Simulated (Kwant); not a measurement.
Kwant, Hückel tight-binding model, one pz orbital an atom, one spin, coherent transport at 0 K. Conductance is in e²/h.

Model system: π system c1ccc2c(c1)c1ccccc1c1ccccc21 between two chain leads. The π system is taken as planar. Atoms are numbered from 0 in the order of the SMILES. Site energies (eV, carbon 0): [0.0, 0.0, 0.0, 0.0, 0.0, 0.0, 0.0, 0.0, 0.0, 0.0, 0.0, 0.0, 0.0, 0.0, 0.0, 0.0, 0.0, 0.0]. Bonds (i, j, β in eV): (0,1,-3) (1,2,-3) (2,3,-3) (3,4,-3) (4,5,-3) (4,6,-3) (6,7,-3) (7,8,-3) (8,9,-3) (9,10,-3) (10,11,-3) (11,12,-3) (12,13,-3) (13,14,-3) (14,15,-3) (15,16,-3) (16,17,-3) (5,0,-3) (11,6,-3) (17,12,-3) (17,3,-3). Leads: chains of hopping −4.5 eV, joined by −0.9 eV to atoms 0 and 10.

Site energies and bond integrals are typed Hückel values.

Sweep values stay those of the base run.

One input was changed, with this effect: transmission at E = 0 0.00018 → 0.00071.

**Question.** Which change was it?
A) contacts moved from atoms [0, 10] to [0, 14]
B) contacts moved from atoms [0, 10] to [0, 9]
C) contacts moved from atoms [0, 10] to [0, 13]
D) contacts moved from atoms [0, 10] to [0, 8]
E) contacts moved from atoms [0, 10] to [0, 2]
F) contacts moved from atoms [0, 10] to [2, 7]

**Answer.** A, contacts moved from atoms [0, 10] to [0, 14]
